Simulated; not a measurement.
Consider GaP in the zinc blende structure (space group F-43m, No. 216; a = 5.4390 Å).

Now apply this change: full substitution Ga → Mn; the structure is relaxed again.

Levels (PAW, earlier PAW set): PBEsol (420 eV, no spin-orbit coupling); r2SCAN (500 eV, no spin-orbit coupling).

The geometry is relaxed with PBEsol.

- PBEsol pressure: 0.0 GPa
- PBEsol largest site moment: 1.24 μB
- PBEsol magnetic state: ferromagnetic

Task: How does going to r2SCAN change the pressure, largest site moment and magnetic state?

Result: The pressure goes from zero to 18.6 GPa; the largest site moment rises by 1.453 μB to 2.70 μB; the magnetic state stays ferromagnetic.

The magnetic state is the one reached from the starting moments; the real material's order can differ, and small cells can't hold many antiferromagnetic ones. Single points use the geometry relaxed with PBEsol. Their cutoffs differ, which shifts pressures a little. No phonon test of stability was made. As relaxed here, MnP is a hypothetical phase, not in the database extracts checked.
